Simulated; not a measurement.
**Ru: response to strain**

The reference is Ru in the hcp (Mg type) structure (space group P6_3/mmc, No. 194; relaxed with 0.1 eV smearing).

```
Ru
1.0
    2.72191     0.00000     0.00000
   -1.36096     2.35725     0.00000
    0.00000     0.00000     4.29398
Ru
2
Cartesian
  1.36096   0.78575   3.22049
  0.00000   1.57150   1.07350
```

Cartesian axes are those of the cell as printed.

Strains are applied to the cell and any free atomic positions relax.

Computed with PBE (PAW; 420 eV plane waves; no spin-orbit coupling).

Candidates:
(a) uniaxial strain ε_xx = +3.00 %
(b) uniaxial strain ε_xx = +0.50 %
(c) uniaxial strain ε_xx = −1.00 %
(d) uniaxial strain ε_xx = −1.50 %

Notes on the quantities. energy relative to the base: free energy F.

### Question
Order them by energy relative to the base, lowest first.

### Answer
(b) uniaxial strain ε_xx = +0.50 % (+0.6 meV/atom), (c) uniaxial strain ε_xx = −1.00 % (+2.5 meV/atom), (d) uniaxial strain ε_xx = −1.50 % (+5.7 meV/atom), (a) uniaxial strain ε_xx = +3.00 % (+20 meV/atom)

Whether these cells are dynamically stable was not tested. All final runs are without spin polarisation.
